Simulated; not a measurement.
Consider B in a hypothetical structure (space group Cmce, No. 64), not the icosahedral form that boron takes at ambient pressure.

Space group Cmce (No. 64); a = 2.938 Å, b = 5.324 Å, c = 3.264 Å, α = 90.00°, β = 90.00°, γ = 90.00°

```json
[
 {"atom": "B", "site": "8f", "symmetry": "m..", "x": "0.0000", "y": "0.1559", "z": "0.0902"}
]
```
(The calculation used a cell of 4 atoms; values per cell refer to that cell.)

Computed with DFT with PBE, PAW potentials and a 420 eV plane-wave cutoff, no SOC.

For the base:

The pressure comes out as 0.0 GPa.

Modification: every lattice vector is shortened by 2.16 %, atoms relaxed at fixed cell.

Question: How does this affect the largest internal atomic displacement?

Answer: The largest internal atomic displacement amounts to 0.003 Å.

Question: What does the calculation give for the energy relative to the base after the change?

Answer: The energy grows by 23 meV/atom.

Question: What does the calculation give for the pressure after the change?

Answer: The pressure goes from zero to 19.3 GPa.

Relaxations keep the symmetry of their start, so a distortion to a lower symmetry or another phase is not found.
